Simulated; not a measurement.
**Effect of S on a Se site, symmetric start on SnSe**

The parent structure is a 16-atom supercell of SnSe in the GeS type structure (space group Pnma, No. 62; a = 11.493 Å, b = 4.169 Å, c = 4.385 Å; layered, stacked along the Cartesian x axis) at its relaxed geometry.

Modification: one Se atom is replaced by S, atoms relaxed at fixed cell.

Method: PBE-D3(BJ) (PAW; 420 eV plane waves; scalar-relativistic without spin-orbit coupling). Γ-centred 2×4×4 mesh, Fermi–Dirac width 0.01 eV.

| quantity | base | changed | shift |
|---|---|---|---|
| pressure | 0.0 GPa | -0.3 GPa | -0.37 GPa |
| largest displacement of a host atom from its site in the perfect cell | – | about 0.1 Å | – |
| mean distance from the defect site to its nearest host atoms | 2.77 Å | 2.63 Å | -0.133 Å |

Final structure:

```yaml
crystal:
  lattice:
    - [11.49319, 0.00000, 0.00000]
    - [0.00000, 4.16897, -4.38450]
    - [0.00000, 4.16897, 4.38450]
  atoms:
    - { symbol: Sn, position: [0.11546, 0.07952, 0.17048] }
    - { symbol: Sn, position: [0.11924, 0.57897, 0.67103] }
    - { symbol: Sn, position: [0.38160, 0.07905, 0.67117] }
    - { symbol: Sn, position: [0.38160, 0.57883, 0.17095] }
    - { symbol: Sn, position: [0.88179, 0.91990, 0.81351] }
    - { symbol: Sn, position: [0.88179, 0.43649, 0.33010] }
    - { symbol: Sn, position: [0.62573, 0.91663, 0.33337] }
    - { symbol: Sn, position: [0.61878, 0.41941, 0.83059] }
    - { symbol: S, position: [0.85297, 0.87846, 0.37154] }
    - { symbol: Se, position: [0.85666, 0.38736, 0.86264] }
    - { symbol: Se, position: [0.64392, 0.88534, 0.86809] }
    - { symbol: Se, position: [0.64392, 0.38191, 0.36466] }
    - { symbol: Se, position: [0.14241, 0.11489, 0.63517] }
    - { symbol: Se, position: [0.14241, 0.61483, 0.13511] }
    - { symbol: Se, position: [0.35436, 0.11403, 0.13597] }
    - { symbol: Se, position: [0.35736, 0.61437, 0.63563] }
```

In so small a cell the defect repeats every few ångströms: this is an ordered compound, not a dilute defect. The defect started on the symmetric site and kept its symmetry, so it may sit on a saddle. The defect cell was run spin-polarised and ends with 0.0 μB, as expected when S replaces isovalent Se in a closed-shell compound. The program warned that a D3 coordination switch lies within reach, so dispersion energies are less smooth here.
